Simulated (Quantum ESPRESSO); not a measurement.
The steps of a band-structure calculation for Ge2Mo (Pnma, 12 atoms in the cell) with Quantum ESPRESSO.

Level of theory: PBEsol, PSlibrary PAW (PBE) pseudopotentials (plane waves; Quantum ESPRESSO 7.5).

Step 1 (scf):

```fortran
&control
  calculation = 'scf',
  prefix = 'Ge2Mo',
  outdir = './out',
  pseudo_dir = './',
  tprnfor = .true.,
  tstress = .true.,
/
&system
  ibrav = 8,
  A = 6.40052800,
  B = 3.48964200,
  C = 8.64784200,
  nat = 12,
  ntyp = 2,
  ecutwfc = 55,
  ecutrho = 330,
  occupations = 'smearing',
  smearing = 'marzari-vanderbilt',
  degauss = 0.0147,
  nbnd = 56,
  input_dft = 'pbesol',
/
&electrons
  conv_thr = 1.0d-9,
  mixing_beta = 0.3,
/
ATOMIC_SPECIES
Ge    72.6300  Ge.pbe-n-kjpaw_psl.1.0.0.UPF
Mo    95.9500  Mo.pbe-spn-kjpaw_psl.1.0.0.UPF
ATOMIC_POSITIONS bohr
Ge   11.32816454    1.64861691    6.02319045
Ge    0.76708044    4.94585074   10.31886249
Ge    6.81470292    4.94585074   14.19421693
Ge    5.28054205    1.64861691    2.14783602
Ge    7.68386723    4.94585074    7.51146122
Ge    4.41137775    1.64861691    8.83059173
Ge   10.45900023    1.64861691   15.68248769
Ge    1.63624474    4.94585074    0.65956526
Mo    3.02514172    1.64861691   13.54870584
Mo    9.07010325    4.94585074    2.79334711
Mo    3.02248077    4.94585074    5.37767936
Mo    9.07276421    1.64861691   10.96437359
K_POINTS automatic
4 7 3  0 0 0
```

Step 2 (bands):

```fortran
&control
  calculation = 'bands',
  prefix = 'Ge2Mo',
  outdir = './out',
  pseudo_dir = './',
  verbosity = 'high',
/
&system
  ibrav = 8,
  A = 6.40052800,
  B = 3.48964200,
  C = 8.64784200,
  nat = 12,
  ntyp = 2,
  ecutwfc = 55,
  ecutrho = 330,
  occupations = 'smearing',
  smearing = 'marzari-vanderbilt',
  degauss = 0.0147,
  nbnd = 56,
  input_dft = 'pbesol',
/
&electrons
  conv_thr = 1.0d-9,
  startingwfc = 'random',
  diago_thr_init = 1.0d-6,
  diagonalization = 'cg',
/
ATOMIC_SPECIES
Ge    72.6300  Ge.pbe-n-kjpaw_psl.1.0.0.UPF
Mo    95.9500  Mo.pbe-spn-kjpaw_psl.1.0.0.UPF
ATOMIC_POSITIONS bohr
Ge   11.32816454    1.64861691    6.02319045
Ge    0.76708044    4.94585074   10.31886249
Ge    6.81470292    4.94585074   14.19421693
Ge    5.28054205    1.64861691    2.14783602
Ge    7.68386723    4.94585074    7.51146122
Ge    4.41137775    1.64861691    8.83059173
Ge   10.45900023    1.64861691   15.68248769
Ge    1.63624474    4.94585074    0.65956526
Mo    3.02514172    1.64861691   13.54870584
Mo    9.07010325    4.94585074    2.79334711
Mo    3.02248077    4.94585074    5.37767936
Mo    9.07276421    1.64861691   10.96437359
K_POINTS crystal_b
16
  0.00000000   0.00000000   0.00000000   9  ! G
  0.00000000  -0.50000000   0.00000000   5  ! X
 -0.50000000  -0.50000000   0.00000000   9  ! S
 -0.50000000   0.00000000   0.00000000   5  ! Y
  0.00000000   0.00000000   0.00000000   4  ! G
  0.00000000   0.00000000  -0.50000000   9  ! Z
  0.00000000  -0.50000000  -0.50000000   5  ! U
 -0.50000000  -0.50000000  -0.50000000   9  ! R
 -0.50000000   0.00000000  -0.50000000   5  ! T
  0.00000000   0.00000000  -0.50000000   1  ! Z
 -0.50000000   0.00000000   0.00000000   4  ! Y
 -0.50000000   0.00000000  -0.50000000   1  ! T
  0.00000000  -0.50000000  -0.50000000   4  ! U
  0.00000000  -0.50000000   0.00000000   1  ! X
 -0.50000000  -0.50000000   0.00000000   4  ! S
 -0.50000000  -0.50000000  -0.50000000   1  ! R
```

Step 3 (bands.x):

```fortran
&bands
  prefix = 'Ge2Mo',
  outdir = './out',
  filband = 'bands.dat',
  lsym = .false.,
/
```

Output of bands (abridged):

```
     file Mo.pbe-spn-kjpaw_psl.1.0.0.UPF: wavefunction(s)  4S 4D renormalized

     Atomic positions and unit cell read from directory:
     ./out/Ge2Mo.save/
     G-vector sticks info
     --------------------
     sticks:   dense  smooth     PW     G-vecs:    dense   smooth      PW
     Sum        2087    1403    407               131849    71895   11271

     bravais-lattice index     =            8
   [... lines left out ...]
     unit-cell volume          =    1303.4700 (a.u.)^3
   [... lines left out ...]
     CG style diagonalization

     ethr =  1.00E-06,  avg # of iterations = 28.5

     End of band structure calculation

          k = 0.0000 0.0000 0.0000 (  8993 PWs)   bands (ev):

   -47.8110 -47.8106 -47.8053 -47.8051 -22.0372 -22.0301 -21.9854 -21.9823
   -21.9584 -21.9450 -21.9291 -21.9268 -21.9207 -21.9200 -21.9181 -21.9178
    -0.0592   1.0918   3.0231   3.1991   3.4919   3.7347   5.7214   6.2919
     8.0285   8.6838   8.7631   9.4296   9.6129  10.0908  10.1726  10.5930
    10.9244  10.9284  11.0643  11.2958  11.4946  11.5274  11.8217  11.9745
    12.1978  12.3461  12.4766  12.5967  12.8166  13.1781  13.5543  13.9712
    14.4007  15.4022  15.4531  15.7481  15.9488  15.9552  16.6119  16.6538

          k = 0.0000-0.1019 0.0000 (  9005 PWs)   bands (ev):

   -47.8109 -47.8104 -47.8050 -47.8050 -22.0368 -22.0297 -21.9850 -21.9820
   -21.9580 -21.9447 -21.9322 -21.9300 -21.9210 -21.9209 -21.9204 -21.9197
    -0.0193   1.1241   3.0562   3.2346   3.5154   3.7654   5.7409   6.2749
     8.0806   8.7026   8.7833   9.3334   9.6233  10.0046  10.0957  10.4873
    10.7915  10.8119  11.0235  11.3358  11.4787  11.4804  11.8397  11.9071
    12.1309  12.4043  12.4785  12.6550  12.7302  13.0828  13.7448  14.0215
    14.4655  15.3393  15.3951  15.5944  15.7432  16.0397  16.2436  16.9224

   [... 74 blocks of this kind left out ...]
```

Output of bands.x (abridged):

```
     Reading xml data from directory:

     ./out/Ge2Mo.save/
     file Mo.pbe-spn-kjpaw_psl.1.0.0.UPF: wavefunction(s)  4S 4D renormalized

     G-vector sticks info
     --------------------
     sticks:   dense  smooth     PW     G-vecs:    dense   smooth      PW
     Sum        2087    1403    407               131849    71895   11271

     Reading collected, re-writing distributed wavefunctions
     high-symmetry point:  0.0000 0.0000 0.0000   x coordinate   0.0000
     high-symmetry point:  0.0000-0.9171 0.0000   x coordinate   0.9171
     high-symmetry point: -0.5000-0.9171 0.0000   x coordinate   1.4171
     high-symmetry point: -0.5000 0.0000 0.0000   x coordinate   2.3342
     high-symmetry point:  0.0000 0.0000 0.0000   x coordinate   2.8342
     high-symmetry point:  0.0000 0.0000-0.3701   x coordinate   3.2042
   [... 5 lines left out ...]
     high-symmetry point: -0.5000 0.0000-0.3701   x coordinate   6.4084
     high-symmetry point:  0.0000-0.9171-0.3701   x coordinate   6.4084
     high-symmetry point:  0.0000-0.9171 0.0000   x coordinate   6.7785
     high-symmetry point: -0.5000-0.9171 0.0000   x coordinate   6.7785
     high-symmetry point: -0.5000-0.9171-0.3701   x coordinate   7.1486

     Plottable bands (eV) written to file bands.dat.gnu
     Bands written to file bands.dat

   JOB DONE.
```

The starting cell comes from a database of computed structures (which also holds hypothetical and non-ambient phases and stackings), without a prior relaxation at this level. Its lattice was rescaled by a random factor within 2.5 % of one. Spin polarisation is off.
